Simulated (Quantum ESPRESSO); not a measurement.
Quantum ESPRESSO 7.5, DFT, PBE, plane waves, SSSP 1.1.2 efficiency PBE: Pt(111) slab of 8 layers, 1x1 (Pt8), unrelaxed, 8 atoms. Basis and mesh were picked for this test and aren't claimed converged.

cell: 2.77, 2.77, 27.86 Å; 90, 90, 60°
task: scf
k mesh: 6×6×1
ecutwfc: 45 Ry
ecutrho: 360 Ry
occupations: smearing
smearing: mv
degauss: 0.02 Ry
conv_thr: 8e-09 Ry
tprnfor: true
tstress: false
k-point pools (-nk): 4
diagonalization: david (default)
k-points computed: 7
bands: 77
electrons: 128
G-vectors of the density: 144509
FFT grid: 36×36×320
symmetry operations: 12

Settings of this run: mixing_mode = TF, mixing_beta = 0.2, mixing_ndim = 8; 8 ranks.

```
SCF iteration  band solver's avg # of iterations (first pass)  estimated scf accuracy (Ry)
-------------  ----------------------------------------------  ---------------------------
1                                                         4.3                  16.40309224
2                                                         1.0                   8.52168333
3                                                         1.4                   0.35907946
4                                                         3.7                   0.50323030
5                                                         1.1                   0.12360902
6                                                         1.0                   0.17295269
7                                                         1.3                   0.05695807
8                                                         1.0                   0.05309529
9                                                         1.4                   0.06001028
10                                                        1.4                   0.04730872
11                                                        1.1                   0.02306691
12                                                        4.7                   0.01249456
13                                                        1.6                   0.01216847
14                                                        3.3                   0.00657241
15                                                        4.4                   0.00581543
16                                                        2.1                   0.00477450
17                                                        5.9                   0.00354595
18                                                        5.7                   0.00293511
19                                                        6.3                   0.00184423
20                                                        6.7                   0.00129335
21                                                        5.6                   0.00074952
22                                                        5.3                   0.00033885
23                                                        3.4                   0.00015231
24                                                        3.0                   0.00008528
25                                                        3.0                   0.00006398
26                                                        3.3                   0.00001741
27                                                        4.0                   0.00000521
28                                                        3.9                   0.00000240
29                                                        1.7                   0.00000101
30                                                        2.6                   0.00000059
31                                                        2.0                   0.00000016
32                                                        2.1                   0.00000008
33                                                        2.0                   0.00000004
34                                                        2.6                   0.00000001
35                                                        1.9                      8.8E-09
36                                                        2.4                      3.3E-09
```

It converged after 36 SCF iterations.

Question: Which change of one setting makes this cycle converge in far fewer steps?

Answer: One answer among several that fit: mixing_mode = plain (19 SCF iterations) or mixing_mode = local-TF (20 SCF iterations), all else kept. The other changes of this size gave: mixing_beta = 0.7 (22); mixing_beta = 1 (22); mixing_beta = 0.4 (30); mixing_beta = 0.1 (63). With more settings changed, the fewest of all runs of this system: mixing_mode = local-TF, mixing_beta = 0.7 (14). The first change moves the result by: energy equal as printed, forces (largest component) 0.28 meV/Å. Counts are of single runs.
